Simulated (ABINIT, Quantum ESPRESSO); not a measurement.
A Quantum ESPRESSO input for a relaxation of cell and atoms of N₂ (P6_3/mmc, 4 atoms in the cell) (DFT, LDA (PZ), plane waves, GBRV 1.5 ultrasoft (LDA) pseudopotentials):

```fortran
&CONTROL
    calculation = 'vc-relax'
    prefix = 'N2'
    outdir = './tmp/'
    pseudo_dir = './'
/
&SYSTEM
    ibrav = 4
    A = 4.167229975
    C = 7.006000000
    nat = 4
    ntyp = 1
    ecutwfc = 40
    ecutrho = 200
    occupations = 'fixed'
    nbnd = 14
/
&ELECTRONS
    conv_thr = 1e-8
    mixing_beta = 0.7
/
&IONS
/
&CELL
/
ATOMIC_SPECIES
N     14.0070  n_lda_v1.2.uspp.F.UPF
ATOMIC_POSITIONS {bohr}
N     0.000000000    4.546589116    4.354842825
N     3.937461675    2.273294558    8.884578404
N     3.937461675    2.273294558   10.974553439
N     0.000000000    4.546589116    2.264867790
K_POINTS {automatic}
5 5 3  0 0 0
```

Question: Write the same calculation as an input for ABINIT.

Answer: One input that does it (others would too):

```
# N2, PseudoDojo nc-sr-04 LDA standard
pp_dirpath "./"
pseudos "N.upf"
acell 3*1.0
rprim
         7.8749233510    0.0000000110    0.0000000000
        -3.9374616850    6.8198836693    0.0000000000
         0.0000000000    0.0000000000   13.2394212291
natom 4
ntypat 1
znucl 7
typat 1 1 1 1
xcart
        -0.0000000034    2.4059513478    2.3044835800
         2.0836149858    1.2029756768    4.7015164200
         2.0836149858    1.2029756768    5.8074835800
        -0.0000000034    2.4059513478    1.1985164200
      Angstrom
ecut 1143 eV
ixc 7
occopt 1
nband 12
kptopt 1
ngkpt 5 5 3
nshiftk 1
shiftk 0 0 0
nstep 60
tolvrs 1.0e-10
diemac 9
ionmov 2
ntime 40
tolmxf 5.0e-05
optcell 2
dilatmx 1.08
ecutsm 0.5
prtwf 0
prtden 0
enunit 1
```

Basis, cutoffs, solver keys and any potentials are the target program's own. This input uses DFT, LDA (PW92), plane waves, norm-conserving pseudopotentials (PseudoDojo nc-sr-04 LDA standard). LDA parametrisations can differ slightly between programs.

The starting cell comes from a database of computed structures (which also holds hypothetical and non-ambient phases and stackings), without a prior relaxation at this level.
